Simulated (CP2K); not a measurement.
# Several settings converged on MoS2 (R3m, 3 atoms in the cell)

```xyz
3
Lattice="6.7715 0.0000 0.0000 6.0152 3.1096 0.0000 6.0152 1.4628 2.7440" Properties=species:S:1:pos:R:3 pbc="T T T"
Mo    18.8459     4.5831     2.7504
S      7.7640     1.8881     1.1331
S      4.7626     1.1582     0.6951
```

Base method: PBE, GPW, DZVP-MOLOPT-SR-GTH basis, GTH-PBE potentials (GTH_POTENTIALS) run with CP2K.

Base settings: CUTOFF = 500 Ry; REL_CUTOFF = 40 Ry; SMEAR/METHOD = FERMI_DIRAC; ELECTRONIC_TEMPERATURE = 116.05 K; KPOINTS/SCHEME = MONKHORST-PACK 4 4 4; GAMMA_CENTERED = T; XC_FUNCTIONAL = PBE; Mo/BASIS_SET = DZVP-MOLOPT-SR-GTH-q14; Mo/POTENTIAL = GTH-PBE-q14; S/BASIS_SET = DZVP-MOLOPT-SR-GTH-q6.

Core times come from one kind of shared machine, to one figure; runs under 30 s give none.

**The k-point mesh**

Moved along: GAMMA_CENTERED.

The second cell is the first with its lattice scaled by 0.98.

Only quantities that move along the ladder and can be compared are tabulated.

```tsv
KPOINTS/SCHEME	free energy less the last step's (meV/atom)	energy of the compressed cell less the first (meV/atom)	pressure (GPa)	largest difference of a force vector from the last step's (eV/Å)
MONKHORST-PACK 2 2 2	288.57	43.41	1.51	0.636
MONKHORST-PACK 4 4 4	-17.83	24.57	-0.92	0.028
MONKHORST-PACK 5 5 5	0.29	27.37	-0.56	0.006
MONKHORST-PACK 6 6 6	0.20	27.23	-0.58	0.006
MONKHORST-PACK 8 8 8	0.00	27.22	-0.58	0.000
```

Coarsest KPOINTS/SCHEME that holds the free energy within 5 meV/atom of the last step, with all finer ones: MONKHORST-PACK 5 5 5; the step before is off by 18 meV/atom.

Coarsest KPOINTS/SCHEME that holds the energy of the compressed cell less the first within 1 meV/atom of the last step, with all finer ones: MONKHORST-PACK 5 5 5; the step before is off by 2.7 meV/atom.

Coarsest KPOINTS/SCHEME that holds the pressure within 0.5 GPa of the last step, with all finer ones: MONKHORST-PACK 4 4 4; the step before is off by 2.1 GPa.

**Shifted k-point meshes**

In this ladder: GAMMA_CENTERED = default.

Only quantities that move along the ladder and can be compared are tabulated.

```tsv
KPOINTS/SCHEME	free energy less the last step's (meV/atom)	pressure (GPa)	largest difference of a force vector from the last step's (eV/Å)
MONKHORST-PACK 2 2 2	287.44	1.52	0.647
MONKHORST-PACK 4 4 4	-17.82	-0.92	0.028
MONKHORST-PACK 6 6 6	0.20	-0.58	0.006
MONKHORST-PACK 8 8 8	0.00	-0.58	0.000
```

Coarsest KPOINTS/SCHEME that holds the forces within 0.02 eV/Å of the last step, with all finer ones: MONKHORST-PACK 6 6 6; the step before is off by 0.028 eV/Å.

Coarsest KPOINTS/SCHEME that holds the pressure within 0.05 GPa of the last step, with all finer ones: MONKHORST-PACK 6 6 6; the step before is off by 0.34 GPa.

Coarsest KPOINTS/SCHEME that holds the free energy within 5 meV/atom of the last step, with all finer ones: MONKHORST-PACK 6 6 6; the step before is off by 18 meV/atom.

**The width of Fermi-Dirac smearing**

The mesh stays at the base's, so the ladder's end is converged at best in this setting alone.

MoS2 is a semiconductor, so narrow widths need no finer mesh than wide ones, unlike in a metal.

Only quantities that move along the ladder and can be compared are tabulated; pressure and forces are left out.

```tsv
ELECTRONIC_TEMPERATURE	free energy less the last step's (meV/atom)	energy extrapolated to zero width less the last step's (meV/atom)	core time / last (rough)
11604.5 K	-628.55	231.01	2
5802.26 K	-66.72	60.44	0.8
2320.9 K	-1.01	1.68	2
232.09 K	0.00	0.00	1
```

Widest ELECTRONIC_TEMPERATURE that holds the free energy within 5 meV/atom of the last step, with all finer ones: 2320.9 K; the step before is off by 67 meV/atom.

Widest ELECTRONIC_TEMPERATURE that holds the energy extrapolated to zero width within 2 meV/atom: not settled: the last two steps still differ by 1.7 meV/atom, over half the tolerance, so the ladder does not show it.

On the base run: the starting cell comes from a database of computed structures (which also holds hypothetical and non-ambient phases and stackings), without a prior relaxation at this level. Its lattice was rescaled by up to half a per cent. One atom was moved a little off its site on purpose. Spin polarisation is off. Values carry the incompleteness of an atom-centred basis. In the base run, forces exceed 1 eV/Å.
